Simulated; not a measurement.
Consider the following.

```
CELL_PARAMETERS angstrom
      3.87929     0.00000     0.00000
     -1.93965     3.35957     0.00000
      0.00000     0.00000     4.73414
ATOMIC_POSITIONS crystal
  As 0.33333 0.66667 0.99424
  As 0.66667 0.33333 0.49424
  N  0.33333 0.66667 0.38056
  N  0.66667 0.33333 0.88056
```

No spin polarisation.

All numbers come from r2SCAN/PAW, no SOC, earlier PAW set. Γ-centred 10×10×7 mesh, Fermi–Dirac width 0.05 eV.

Question: Predict the smallest direct gap and band gap.

Answer: 
```json
{
 "smallest_direct_gap": "1.53 eV",
 "band_gap": "0.55 eV"
}
```

Whether these cells are dynamically stable was not tested. The cell was made from GaN by this change: Ga → As; the result is a hypothetical phase, not in the database extracts checked. AsN changed shape or symmetry markedly on relaxing and may have left the parent's structure type.
